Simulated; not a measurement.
Take Ge2Sb2Te5 in the Petrov stacking, with the Ge layers next to the van der Waals gap and the Sb layers inside the block, not the more stable Kooi stacking (space group P-3m1, No. 164; a = 4.234 Å, c = 17.436 Å) as the base.

All numbers come from plane-wave PAW DFT at the PBE-D3(BJ) level (unnamed code 420 eV), spin-orbit coupling left out, earlier PAW set.

Before the change:

Shortest interatomic distance: 2.832 Å

The change: hydrostatic tension (pressure −1 GPa).

Question: Estimate the effect on the shortest interatomic distance.

Answer: The shortest interatomic distance increases by 0.008 Å, from 2.832 Å to 2.840 Å.

Load acts through the strain it causes; cell and atoms are relaxed under it. Stability against distortions was not tested. All final runs are without spin polarisation. The program warned that a D3 coordination switch lies within reach, so dispersion energies are less smooth here.
